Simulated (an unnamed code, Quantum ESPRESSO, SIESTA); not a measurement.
**Li2O (Fm-3m, 3 atoms in the cell) computed with different codes at matched settings**

Relaxation of cell and atoms.

```xyz
3
Lattice="0.0000 2.3088 2.3088 2.3088 0.0000 2.3088 2.3088 2.3088 0.0000" Properties=species:S:1:pos:R:3 pbc="T T T"
Li     1.1544     1.1544     1.1544
Li     3.4633     3.4633     3.4633
O      0.0000     0.0000     0.0000
```

Shared settings, as the unnamed code writes them: kpoints.mp_grid.grid = 12 12 12; scf.occupations.method = fermi_dirac; scf.occupations.width = 0.0007 Ry. Potentials and cutoffs stand in the table.

| code | model | final volume (Å³/atom) | gap on the mesh (eV) | cutoff |
|---|---|---|---|---|
| Quantum ESPRESSO | PBE, SSSP 1.1.2 efficiency (PBE) pseudopotentials | 8.23 | 4.983 | 55 Ry |
| unnamed code | PBE, default PAW files | 8.25 | 4.984 | default |
| SIESTA | GGA PBE, numerical atomic orbitals TZP, PseudoDojo PBE standard norm-conserving potentials (rewritten from UPF to PSML) | 8.16 | 5.132 | grid 400 Ry |

Gaps are read on the mesh.

The spread over the programs that give each value: final volume within 0.09 Å³/atom; gap on the mesh within 0.149 eV.

SIESTA uses small atom-centred bases, whose incompleteness enters pressures, forces and empty levels differently from a plane-wave cutoff. The programs treat the finite-basis stress differently while the cell relaxes: the unnamed code adds an estimate of it.

The starting cell has typed, rounded lattice constants, without a prior relaxation at this level. Its lattice was rescaled by a random factor within 2.5 % of one.

Left out of this page: GPAW (not drawn, or without a comparable value).

Keys are those of the unnamed code.
